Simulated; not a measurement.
Results of RPBE (PAW) for antifluorite Na₂O.

Numerical settings: plane-wave cutoff 520 eV, 10×10×10 k mesh, Fermi–Dirac smearing 0.01 eV, scalar-relativistic PAW data made under PBE.

Computed at the level's own relaxed cell.

```xyz
3
Lattice="0.0000 2.8471 2.8471 2.8471 0.0000 2.8471 2.8471 2.8471 0.0000" Properties=species:S:1:pos:R:3 pbc="T T T"
Na     1.4235     1.4235     1.4235
Na     4.2706     4.2706     4.2706
O      0.0000     0.0000     0.0000
```

Q: List the 11 lowest band energies at Γ above −25 eV (eV, relative to the valence band maximum), grouping those that round alike.

A: At Γ: -22.23 (×3), -22.07 (×3), -14.68, 0.00 (×3), 1.83.
